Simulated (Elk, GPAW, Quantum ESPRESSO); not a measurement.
# GdGa (Cmcm, 4 atoms in the cell) computed with different codes at matched settings

Self-consistent single point.

```xyz
4
Lattice="2.1746 -5.6616 0.0000 2.1746 5.6616 0.0000 0.0000 0.0000 4.2354" Properties=species:S:1:pos:R:3 pbc="T T T"
Gd     2.1746    -1.6313     1.0588
Gd     2.1746     1.6313     3.1765
Ga     2.1746    -4.8727     1.0588
Ga     2.1746     4.8727     3.1765
```
Moments meant for the start (each program seeds them in its own way; μB, in the order of the atoms Gd Gd Ga Ga): 7.0 7.0 0.0 0.0.

All programs got the same cell, k-point mesh and kind of occupations, and the same starting moments (in Elk's words: spinpol = true; swidth = 0.00367493 Ha); potentials, basis and cutoffs are each program's usual ones.

```csv
code,model,pressure (GPa),largest force (eV/Å),size of the net moment (μB/atom),cutoff
Elk,"LDA (PW92), all-electron FP-LAPW, Elk's shipped species files, APW+lo basis with extra local orbitals",–,–,3.66,rgkmax 7.5
Quantum ESPRESSO,"LDA (PZ), SSSP 1.1.2 efficiency (PBE) pseudopotentials",-6.89,0.141,3.00,70 Ry
GPAW,"LDA (Perdew-Wang 92), GPAW PAW datasets LDA (gpaw-data 1.0.1)",-7.24,0.347,3.70,850 eV
```

Size of the force on each atom (eV/Å): Sizes of forces hide their directions.

```csv
code,Gd1,Gd2,Ga3,Ga4
Quantum ESPRESSO,0.108,0.108,0.141,0.141
GPAW,0.347,0.347,0.117,0.117
```

A dash marks a value that a program does not give, or that is left out as unsure.

The net moments differ, which can mean other magnetic states; other values may part for that reason too.

The spread over the programs that give each value: pressure within 0.36 GPa; largest force within 0.206 eV/Å; size of the net moment within 0.70 μB/atom.

The starting cell comes from a database of computed structures (which also holds hypothetical and non-ambient phases and stackings), without a prior relaxation at this level. Its lattice was rescaled by a random factor within 2.5 % of one. On Elk's run: Spin-orbit coupling is off. The magnetic order is the one reached from the typed start; others were not searched systematically. With U or open f shells several self-consistent states can exist. The f electrons are in the valence without U or exact exchange, which can misplace them near the Fermi level. Spin-orbit terms, which matter for f shells, are left out. Values depend on the basis (sphere radii, cutoffs, local orbitals), which need not be converged. Without a gap this mesh is coarse (it stands for a supercell whose shortest vector is 17 Å).

**Question.** Why do the programs differ, and what cannot be compared?

**Answer.** Quantum ESPRESSO's net moment (3.00 μB/atom, against 3.66 in Elk and 3.70 in GPAW) points to another magnetic state, so its pressure and forces do not compare cleanly with GPAW's. It also runs LDA on potentials made for PBE. Further differences can come from what each basis and cutoff leave unconverged. The valence holds different numbers of electrons (Quantum ESPRESSO 62, GPAW 42). The zero of total energies and Fermi levels follows the potentials and each program's conventions, so they are not compared here. Elk treats all electrons, but the usual bases taken here (sphere radii, linearisation, local orbitals, empty states) were not tested for convergence, so the values are no reference for the others. The same LDA comes in different parametrisations, which differ slightly. Site moments depend on each program's spheres or projections; the total moment of the cell does not.

The shared mesh is coarse (it stands for a supercell whose shortest vector is 17 Å), so the values are not converged in it.

Left out of this page: the unnamed code and FLEUR (with a known weakness of the program).
